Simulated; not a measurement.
The parent structure is TaN in the rock salt structure (space group Fm-3m, No. 225).

```yaml
crystal:
  lattice:
    - [0.00000, 2.20852, 2.20852]
    - [2.20852, 0.00000, 2.20852]
    - [2.20852, 2.20852, 0.00000]
  atoms:
    - { symbol: N, position: [0.00000, 0.00000, 0.00000] }
    - { symbol: Ta, position: [0.50000, 0.50000, 0.50000] }
```

Cartesian axes are those of the cell as printed.

Method: Kohn–Sham DFT with the PBE functional, run with PAW and 420 eV plane waves, spin-orbit coupling left out.

For the base:

The pressure is 0.0 GPa, the shortest interatomic distance is 2.209 Å and the band gap is zero.

One thing is altered: the symmetric strain tensor [0.0018 -0.0038 0.0003; -0.0038 0.0280 0.0008; 0.0003 0.0008 -0.0119], atoms relaxed at fixed cell.

### Question
What does the calculation give for the energy relative to the base, pressure, shortest interatomic distance and band gap after the change?

### Answer
The energy goes up by 17 meV/atom; the pressure (mean of the normal stresses, compression positive) goes from zero to -4.6 GPa; the shortest interatomic distance decreases by 0.0263 Å to 2.182 Å; the band gap remains zero.

Without a gap, meshes like the base's 18×18×18 leave anisotropic stresses uncertain by several tenths of a GPa, and small strain energies with them. Whether these cells are dynamically stable was not tested. All final runs are without spin polarisation. This is not the structure that TaN has at room temperature and ambient pressure.
